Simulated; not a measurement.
How the formation enthalpy of zinc-blende KCl (model structure) moves with the method

No measured value is used here.

```csv
level (code),value (eV/atom)
LDA,-1.974
PBE,-1.904
PBE-D3(BJ),-1.971
PBE-D4,[?]
r²SCAN,-2.096
```

Task: Fill in the missing entries.

Result: 
- PBE-D4, value (eV/atom): -1.959

Each level is taken at its own relaxed cell. In the PBE-D4 run an interatomic distance lies near a switch of the dispersion term, which can move the cell. The program's density-functional and Hartree–Fock values are scalar-relativistic unless marked +SOC, with PAW data made under PBE.

A model structure was made by putting elements into a prototype or built by hand; it is no filed structure, need not be a known phase, and can be a saddle point held by its symmetry.
